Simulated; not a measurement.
# Fault energy along a straight shift: fcc Cu, (100) plane

A periodic column of 7 atoms of fcc Cu, 12.7 Å high, is shifted on one (100) plane along ½⟨110⟩ by a part s of the full lattice translation (2.57 Å), which needn't be a system on which this crystal slips. Atoms relax along the normal alone. The height of the cell is held, which stores elastic energy in the column and can raise γ by a tenth or more near the midpoint. γ counts from the perfect crystal, is rounded to 10 mJ/m² and is symmetric about s = 0.5. Two Fourier terms, γ = A·sin²(πs) + B·sin²(2πs), make γ/x = (A + 4B) - 4B·x a line in x = sin²(πs), since sin²(2πs) = 4x(1 - x). All values below come from PBE (plane waves to 420 eV, PAW). All rows share a 16×16×4 k mesh and Fermi-Dirac smearing of 0.1 eV (energies taken to zero smearing), without spin polarisation or spin-orbit coupling. Tilting the cell moves the k points along the normal.

```
s         x  γ/x (J/m²)  γ (mJ/m²)
----  -----  ----------  ---------
0.10  0.095        1.26        120
0.16  0.232        1.21        280
0.22  0.406        1.06        430
0.28  0.594        0.98        580
0.34  0.768        0.90        690
0.50  1.000           ?          ?
```

Taking a straight line for γ/x over the 5 complete rows: With u = x - 0.42, the rows have u = -0.32500, -0.18800, -0.01400, 0.17400, 0.34800. Means: u -0.0010000, γ/x 1.082. About the means, the sum of products is -0.16269 and the sum of squares of u is 0.29254; the slope is their ratio. Least squares gives γ/x = 1.081 - 0.556·u. Residuals (row less fit): -0.002, 0.024, -0.029, -0.004, 0.012; standard error 0.023 (degrees of freedom: 3). The slope is -4B, so B = 0.14 J/m².

Question: Estimate the missing γ/x (x = 1.000); what did the run itself give?

Answer: u = 0.58000, so γ/x = 1.081 - 0.556 × 0.58000 = 0.759 J/m². The calculation gives 0.82 J/m², 0.061 J/m² above the prediction (13.9 % of the range of γ/x in the table). The row lies outside the fitted rows, so this is an extrapolation.

A run at s = 0.41 isn't shown. The withheld row is the midpoint of the path, where γ/x = γ = A; a path off this straight line can cost less. Only series are tabulated that rise all the way to the midpoint and whose fitted rows scatter about the line by under 15 % of the table's range (standard error). Where residuals curve, a third Fourier term may be missing.

Each row is one calculation, so residuals can be the form's limits or numerical noise.
